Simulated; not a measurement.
## How far PBE and PBEsol part for AlSb, pressure 5 GPa

Base system: AlSb in the zinc blende structure (space group F-43m, No. 216; a = 6.226 Å).

(Cell as relaxed with PBE.)

Levels (PAW): PBE (420 eV, spin-orbit coupling left out); PBEsol (420 eV, no SOC).

Each level relaxes its own structure.

```
base                      PBE    PBEsol
-------------------  --------  --------
volume per atom      30.16 Å³  29.18 Å³
lattice parameter a   6.226 Å   6.157 Å
band gap              1.24 eV   1.14 eV
```

Now apply this change: a hydrostatic pressure of 5 GPa.

| quantity | PBE | PBEsol |
|---|---|---|
| band gap | 1.14 eV | 1.00 eV |
| smallest direct gap | 1.94 eV | 2.09 eV |

PBE's band gap lies 0.14 eV above PBEsol's; PBE's smallest direct gap lies 0.15 eV below PBEsol's. Neither level is exact; PBEsol is the comparison here, not a measurement.

With Sb present, leaving out spin-orbit coupling can change the band edges. Load acts through the strain it causes; cell and atoms are relaxed under it. Stability against distortions was not tested. Tetrahedral semiconductors of this kind turn to denser phases somewhere between about 1 and 50 GPa; those were not computed, so compressed cells here can lie past the real transition.
